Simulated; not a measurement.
## ZnCu2SnS4: response to strain

Consider ZnCu2SnS4 (space group I-4, No. 82; a = 5.374 Å, c = 10.755 Å). Axes: x, y, z lie along a, b, c of the conventional cell.

Strains are applied to the cell and any free atomic positions relax; under biaxial strain the out-of-plane vector relaxes too.

The values are results of an electronic-structure code, PBEsol, PAW, cutoff 420 eV, scalar-relativistic without spin-orbit coupling, not measurements.

Notes on the quantities. band gap: uncertain: the Fermi level lies in a band; the base alone; pressure: mean of the normal stresses, compression positive.

| case | band gap | pressure | volume per atom |
|---|---|---|---|
| base | 0.11 eV | -0.01 GPa | 19.41 Å³ |
| biaxial strain −2.25 %, plane normal [001], relaxed out of plane | 0.14 eV | 1.36 GPa | ? |
| biaxial strain −1.50 %, plane normal [001], relaxed out of plane | 0.15 eV | ? | ? |
| biaxial strain −0.75 %, plane normal [001], relaxed out of plane | 0.15 eV | 0.44 GPa | 19.30 Å³ |

Complete the table.


- biaxial strain −2.25 %, plane normal [001], relaxed out of plane, volume per atom: 19.08 Å³
- biaxial strain −1.50 %, plane normal [001], relaxed out of plane, pressure: 0.89 GPa
- biaxial strain −1.50 %, plane normal [001], relaxed out of plane, volume per atom: 19.19 Å³

No phonon test of stability was made. All final runs are without spin polarisation. The zero or small gap of ZnCu2SnS4 can change with the level of theory.
